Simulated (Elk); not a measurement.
# Elk run on CdSiP2 (I-42d, 8 atoms in the cell): self-consistent single point

Computed with Elk with PBE, all-electron FP-LAPW, Elk's shipped species files, default APW+lo basis.

The input file:

```
tasks
  0

xctype
  20

rmtscf
  0.87

stype
  0

swidth
  0.00999582

maxscl
  100

scale
  1.889726125

avec
   -2.7209320000    2.7209320000    5.3621230000
    2.7209320000   -2.7209320000    5.3621230000
    2.7209320000    2.7209320000   -5.3621230000

atoms
  3
  'Cd.in'
  2
  0.7500000000  0.2500000000  0.5000000000    0.0 0.0 0.0
  0.0000000000  0.0000000000  0.0000000000    0.0 0.0 0.0
  'Si.in'
  2
  0.2500000000  0.7500000000  0.5000000000    0.0 0.0 0.0
  0.5000000000  0.5000000000  0.0000000000    0.0 0.0 0.0
  'P.in'
  4
  0.1324000000  0.1250000000  0.5074000000    0.0 0.0 0.0
  0.6176000000  0.6250000000  0.4926000000    0.0 0.0 0.0
  0.3750000000  0.8676000000  0.9926000000    0.0 0.0 0.0
  0.8750000000  0.3824000000  0.0074000000    0.0 0.0 0.0

ngridk
  6 6 6
```

Output (repeated stretches shortened):

```
│ Elk code version 10.2.4 │

All units are atomic (Hartree, Bohr, etc.)

│ Ground-state run starting from atomic densities │

Lattice vectors :
  -5.141816285       5.141816285       10.13294392
   5.141816285      -5.141816285       10.13294392
   5.141816285       5.141816285      -10.13294392

Unit cell volume      :    1071.590220
Brillouin zone volume :   0.2314786090

Muffin-tin inner radius fraction :   0.1000000000E-01

Nuclei treated as point charges

Species :    1 (Cd)
 parameters loaded from : Cd.in
 name : cadmium
 nuclear charge    :   -48.00000000
 electronic charge :    48.00000000
 atomic mass :    204912.7175
 muffin-tin radius :    2.262000000
 number of radial points in muffin-tin :    597
 atomic positions (lattice), magnetic fields (Cartesian) :
   1 :   0.00000000  0.00000000  0.00000000    0.00000000  0.00000000  0.00000000
   2 :   0.25000000  0.75000000  0.50000000    0.00000000  0.00000000  0.00000000

Species :    2 (Si)
 parameters loaded from : Si.in
 name : silicon
 nuclear charge    :   -14.00000000
 electronic charge :    14.00000000
 atomic mass :    51196.73454
 muffin-tin radius :    1.914000000
 number of radial points in muffin-tin :    397
 atomic positions (lattice), magnetic fields (Cartesian) :
   1 :   0.50000000  0.50000000  0.00000000    0.00000000  0.00000000  0.00000000
   2 :   0.75000000  0.25000000  0.50000000    0.00000000  0.00000000  0.00000000

Species :    3 (P)
 parameters loaded from : P.in
 name : phosphorus
 nuclear charge    :   -15.00000000
 electronic charge :    15.00000000
 atomic mass :    56461.71226
 muffin-tin radius :    1.914000000
 number of radial points in muffin-tin :    397
 atomic positions (lattice), magnetic fields (Cartesian) :
   1 :   0.38240000  0.87500000  0.00740000    0.00000000  0.00000000  0.00000000
   2 :   0.86760000  0.37500000  0.99260000    0.00000000  0.00000000  0.00000000
   3 :   0.62500000  0.61760000  0.49260000    0.00000000  0.00000000  0.00000000
   4 :   0.12500000  0.13240000  0.50740000    0.00000000  0.00000000  0.00000000

Total number of atoms per unit cell :    8

Spin treatment :
 spin-unpolarised

Number of Bravais lattice symmetries :   16
Number of crystal symmetries         :    8
Crystal has no inversion symmetry
Complex Hermitian eigensolver will be used

k-point grid :      6     6     6
k-point offset :    0.000000000       0.000000000       0.000000000
k-point set is reduced with full crystal symmetry group
Total number of k-points :       41

Muffin-tin radius times maximum |G+k| :    7.000000000
 using average radius
Maximum |G+k| for APW functions       :    3.498250875
Maximum (1/2)|G+k|²                   :    6.118879591
Maximum |G| for potential and density :    12.00000000
 potential will be trimmed for |G| > 2 gkmax
Constant for pseudocharge density :    7
Radial integration step length :    4

G-vector grid sizes :     48    48    48
Number of G-vectors :    31279

Maximum angular momentum used for
 APW functions                      :    8
 outer part of muffin-tin           :    6
 inner part of muffin-tin           :    1

Total nuclear charge    :   -184.0000000
Total core charge       :    120.0000000
Total valence charge    :    64.00000000
Total excess charge     :    0.000000000
Total electronic charge :    184.0000000

Effective Wigner radius, rₛ :    1.116111123

Number of empty states         :   32
Total number of valence states :   64
Total number of core states    :  120

Total number of local-orbitals :   62

Exchange-correlation functional :     20     0     0
 Perdew-Burke-Ernzerhof, Phys. Rev. Lett. 77, 3865 (1996)
 gradient requirement :    1
 generalised gradient approximation (GGA)

Smearing type :    0
 Gaussian
Smearing width :   0.9995820000E-02
Effective electronic temperature (K) :    3156.430308

Mixing type :    3
 Broyden mixing, J. Phys. A: Math. Gen. 17, L317 (1984)

Kohn-Sham potential initialised from atomic data

│ Self-consistent loop started │
│ Loop number : 1 │
 total energy                :     -13137.4595300
│ Loop number : 2 │
 total energy                :     -13137.9631741
RMS change in Kohn-Sham potential (target) :   0.4979527950     (  0.1000000000E-05)
Absolute change in total energy (target)   :   0.5036440654     (  0.1000000000E-03)
│ Loop number : 3 │
 total energy                :     -13137.2271467
RMS change in Kohn-Sham potential (target) :   0.4747691815     (  0.1000000000E-05)
Absolute change in total energy (target)   :   0.6101163969     (  0.1000000000E-03)
│ Loop number : 4 │
 total energy                :     -13138.6461591
RMS change in Kohn-Sham potential (target) :   0.2238465629     (  0.1000000000E-05)
Absolute change in total energy (target)   :    1.266483320     (  0.1000000000E-03)
│ Loop number : 5 │
 total energy                :     -13139.5564919
RMS change in Kohn-Sham potential (target) :   0.7466146486E-01 (  0.1000000000E-05)
Absolute change in total energy (target)   :    1.226953676     (  0.1000000000E-03)
│ Loop number : 6 │
 total energy                :     -13140.4622266
RMS change in Kohn-Sham potential (target) :   0.1949270101E-01 (  0.1000000000E-05)
Absolute change in total energy (target)   :    1.212473136     (  0.1000000000E-03)
│ Loop number : 7 │
 total energy                :     -13140.8390812
RMS change in Kohn-Sham potential (target) :   0.9998291108E-03 (  0.1000000000E-05)
Absolute change in total energy (target)   :   0.6799728438     (  0.1000000000E-03)
│ Loop number : 8 │
 total energy                :     -13140.9370126
RMS change in Kohn-Sham potential (target) :   0.4253498823E-03 (  0.1000000000E-05)
Absolute change in total energy (target)   :   0.2679246357     (  0.1000000000E-03)
│ Loop number : 9 │
 total energy                :     -13140.9307621
RMS change in Kohn-Sham potential (target) :   0.1753366458E-03 (  0.1000000000E-05)
Absolute change in total energy (target)   :   0.6073066128E-01 (  0.1000000000E-03)
│ Loop number : 10 │
 total energy                :     -13140.9325526
RMS change in Kohn-Sham potential (target) :   0.2274695299E-04 (  0.1000000000E-05)
Absolute change in total energy (target)   :   0.1697309703E-01 (  0.1000000000E-03)
│ Loop number : 11 │
 total energy                :     -13140.9288998
RMS change in Kohn-Sham potential (target) :   0.8254493125E-05 (  0.1000000000E-05)
Absolute change in total energy (target)   :   0.5904795089E-03 (  0.1000000000E-03)
│ Loop number : 12 │
 total energy                :     -13140.9291527
RMS change in Kohn-Sham potential (target) :   0.1363486363E-05 (  0.1000000000E-05)
Absolute change in total energy (target)   :   0.4006067647E-03 (  0.1000000000E-03)
│ Loop number : 13 │
 total energy                :     -13140.9290637
RMS change in Kohn-Sham potential (target) :   0.6424592407E-06 (  0.1000000000E-05)
Absolute change in total energy (target)   :   0.1110047560E-04 (  0.1000000000E-03)
Convergence targets achieved

│ Loop number : 14 │

Energies :
 Fermi                       :     0.254350415250
 sum of eigenvalues          :     -7790.12503897
 electron kinetic            :      13689.3633792
 core electron kinetic       :      13271.4903404
 Coulomb                     :     -26385.6559164
 Coulomb potential           :     -20901.4785912
 nuclear-nuclear             :     -1184.54584149
 electron-nuclear            :     -29500.7415586
 Hartree                     :      4299.63148370
 Madelung                    :     -15934.9166208
 xc potential                :     -578.009826941
 exchange                    :     -436.087388147
 correlation                 :     -8.54913085413
 total energy                :     -13140.9290562

Density of states at Fermi energy :   0.2107316922E-01
 (states/Hartree/unit cell)

Estimated indirect band gap :   0.4333787387E-01
 from k-point      1 to k-point      1
Estimated direct band gap   :   0.4333787387E-01
 at k-point      1

Charges :
 core                        :    120.0000000
 valence                     :    64.00000000
 interstitial                :    18.69982950
 muffin-tins (core leakage)
  species :    1 (Cd)
   atom    1                 :    46.07978746     (  0.1498235631E-02)
   atom    2                 :    46.07978746     (  0.1498235631E-02)
  species :    2 (Si)
   atom    1                 :    11.47798840     (  0.5599780276E-02)
   atom    2                 :    11.47798840     (  0.5599780276E-02)
  species :    3 (P)
   atom    1                 :    12.54615469     (  0.1661575848E-02)
   atom    2                 :    12.54615469     (  0.1661575848E-02)
   atom    3                 :    12.54615469     (  0.1661575848E-02)
   atom    4                 :    12.54615469     (  0.1661575848E-02)
 total in muffin-tins        :    165.3001705
 total calculated charge     :    183.9687449
 total charge                :    184.0000000
 error                       :   0.3125511667E-01

│ Self-consistent loop stopped │
```

The run converged in 14 iterations. The count includes the last loop, which Elk runs after its targets are met.

The starting cell was generated: these elements placed on a structure prototype, without a prior relaxation; it need not be a known phase or ordering of this composition. Values depend on the basis (sphere radii, cutoffs, local orbitals), which need not be converged.

Cost on one core of a shared machine: roughly 8 min.
